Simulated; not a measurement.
A junction of CaS and LiBr (rock salt type) with the (001) plane, the lattice of CaS, plain interfaces has a valence offset of -1.02 eV and a conduction offset of +1.43 eV (LiBr less CaS; cell of 6/6 layers).

Plane-wave PAW runs of the program at 420 eV without spin–orbit coupling: superlattices relaxed at PBE give the line-up of the potential, and HSE06 the edges of the strained bulks, on coarser meshes and at the points of PBE's edges. Conduction edges are the lowest valleys, and lattices are PBE's, which mostly lie over measured ones. Materials are held in the type named, stable or not, and perovskites are cubic and untilted by symmetry.

The pair is picked from cases where an offset moves by 0.05 eV or more; larger jumps than 0.2 eV per 1 % of strain, or 0.6 eV, are left out as doubtful line-ups.

Task: How do they change on going to the (110) plane (cell of 7/7 layers)?

Result: The valence offset moves by +0.17 eV to -0.85 eV, and the conduction offset stays within 0.05 eV, at +1.44 eV.
